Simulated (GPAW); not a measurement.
A short convergence ladder for Sc (P4/nmm, 4 atoms in the cell)

```yaml
crystal:
  lattice:
    - [5.43895, 0.00000, 0.00000]
    - [0.00000, 5.43895, 0.00000]
    - [0.00000, 0.00000, 3.44552]
  atoms:
    - { symbol: Sc, position: [0.50000, 0.50000, 0.00000] }
    - { symbol: Sc, position: [0.00000, 0.00000, 0.00000] }
    - { symbol: Sc, position: [0.50000, 0.00000, 0.53266] }
    - { symbol: Sc, position: [0.00000, 0.50000, 0.46734] }
```

Base method: LDA (Perdew-Wang 92), GPAW PAW datasets LDA (gpaw-data 1.0.1) (plane waves; GPAW).

Base settings: mode = pw; ecut = 800 eV; xc = LDA; kpts = 3 3 5; mesh shift (steps) = 0 0 0; occupations.name = methfessel-paxton; occupations.width = 0.1 eV; occupations.order = 0; nbands = -10; convergence.density = 1e-05 e/electron.

**The force threshold of a relaxation**

On Sc (P4mm, 4 atoms in the cell): one atom moved by 0.15 angstrom.

In this ladder: optimizer = BFGS.

The mesh stays at the base's, so the ladder's end is converged at best in this setting alone.

Only quantities that move along the ladder and can be compared are tabulated.

```csv
fmax,free energy less the last step's (meV/atom),largest force left (eV/Å),relaxation steps
0.2 eV/Å,0.60,0.1036,4
0.1 eV/Å,0.10,0.0459,5
0.05 eV/Å,0.04,0.0274,5
0.03 eV/Å,0.02,0.0189,5
0.02 eV/Å,0.00,0.0013,6
0.01 eV/Å,-0.01,0.0082,5
0.005 eV/Å,0.00,0.0035,6
0.002 eV/Å,-0.01,0.0005,7
0.001 eV/Å,0.00,0.0004,6
```

Coarsest fmax that holds the free energy within 0.2 meV/atom of the last step, with all finer ones: 0.1 eV/Å; the step before is off by 0.60 meV/atom.

The runs share one start, yet those that stop after 5 steps end with largest forces from 0.0082 to 0.0459 eV/Å. Their paths thus scatter from run to run, and the force left shows only that each threshold was met, not a smooth trend with fmax.

On the base run: the starting cell comes from a database of computed structures (which also holds hypothetical and non-ambient phases and stackings), without a prior relaxation at this level. Its lattice was rescaled by up to half a per cent. In the base run, with a pressure of about -6 GPa the cell is away from its equilibrium volume at this level. Without a gap this mesh is coarse (it stands for a supercell whose shortest vector is 16 Å).
